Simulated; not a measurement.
## Ru vacancy + Os on the Ru site in hcp Ru

All values below come from PBE, PAW (plane waves to 420 eV). Details: 48-site cell; 4×4×4 shifted k-points; start: the Ru site; Ru 2.72 Å away; finite-size errors of tenths of an eV; the relaxation kept the symmetry of the starting site; relaxed from one start, so a lower configuration may exist; flagged in the runs: a host that isn't quite at rest in this cell.

Neighbours after relaxation, in Å: of the emptied site: Ru 2.62, Ru 2.62, Ru 2.63, Ru 2.63, Ru 2.63, Ru 2.63, Ru 2.70, Ru 2.71 (the shell may go on); of the Os atom: Ru 2.65, Ru 2.65, Ru 2.66, Ru 2.66, Ru 2.67, Ru 2.67, Ru 2.71, Ru 2.72 (the shell may go on).

Formation energies E_f are those of the neutral cell. Chemical conditions: host crystal and elements as references (Δμ(Ru) = 0.00 eV, Δμ(Os) = 0.00 eV; Os taken from its element, since no compound that bounds it was computed at this level; only phases computed here count, gases as isolated molecules at 0 K). Reference phases: Os: hcp Os, Ru: hcp Ru.

The name describes the start; the neighbours show where the atoms ended.

```csv
charge,moment (μB),largest move off a lattice site (Å),"E_f, host crystal and elements as references (eV)"
0,not spin-polarised,0.05,2.76
```

Flagged in the runs: a host that isn't quite at rest in this cell.

All states together cost roughly 30 core-minutes.
